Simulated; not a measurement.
```yaml
crystal:
  lattice:
    - [2.98359, 0.00000, 0.00000]
    - [-1.49179, 2.58386, 0.00000]
    - [0.00000, 0.00000, 19.74395]
  atoms:
    - { symbol: Nb, position: [0.00000, 0.00000, 0.00071] }
    - { symbol: Nb, position: [0.33333, 0.66667, 0.12642] }
    - { symbol: Nb, position: [0.66667, 0.33333, 0.25115] }
    - { symbol: Nb, position: [0.00000, 0.00000, 0.37551] }
    - { symbol: Nb, position: [0.33333, 0.66667, 0.49949] }
    - { symbol: Nb, position: [0.66667, 0.33333, 0.62385] }
    - { symbol: Nb, position: [0.00000, 0.00000, 0.74858] }
    - { symbol: Nb, position: [0.33333, 0.66667, 0.87429] }
```

The numbers are results of PBE (plane waves to 420 eV, PAW), not measurements. Spin–orbit coupling is left out; the runs are not spin-polarised. Its k-point mesh 27×27×6, Fermi–Dirac width 0.1 eV.

Task: This stack holds a planar fault. Which, and at what energy?

Result: 1 × intrinsic fault in 3C of Nb (in a parent form that need not be the stable one), layers hcccccch; about 110 mJ/m² each.
